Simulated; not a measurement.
The parent structure is ZnInGaO₄ (space group R3m, No. 160; a = 3.356 Å, c = 26.111 Å (hexagonal axes)). It is an ordered model of layered InGaZnO₄, with Ga and Zn in separate layers; in the real crystal they share one site at random.

Calculations: PBE, no spin-orbit coupling.

Before the change:

| Property | Result |
|---|---|
| Volume per atom | 12.13 Å³ |
| Band gap | 1.11 eV |

Modification: cell and atoms relaxed at a pressure of 22.5 GPa.

**Question.** What does the calculation give for the volume per atom and band gap after the change?

**Answer.** The volume per atom drops by 1.294 Å³ (12.13 Å³ → 10.83 Å³); the band gap rises by 0.443 eV, from 1.11 eV to 1.56 eV.

Load acts through the strain it causes; cell and atoms are relaxed under it. No phonon test of stability was made. Competing high-pressure phases were not computed.
